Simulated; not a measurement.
Consider PtS (space group P4_2/mmc, No. 131; a = 3.475 Å, c = 6.067 Å). Axes: x, y, z lie along a, b, c of the conventional cell.

Level of theory: Kohn–Sham DFT with the PBEsol functional, run with PAW and 420 eV plane waves, spin-orbit coupling left out.

The change: a pure shear with ε_xz = ε_zx = 0.0100, atoms relaxed at fixed cell.

Predict the stress tensor and what it implies for the stiffness.

Stress of the strained cell less that of the base (GPa, compression positive):
```
   0.00    0.00   -0.58
   0.00   -0.03    0.00
  -0.58    0.00   -0.07
```

Then −Δσ/γ with γ = 2ε = 0.0200 gives relaxed-ion elastic constants: C55 ≈ 29 GPa.

Whether these cells are dynamically stable was not tested.
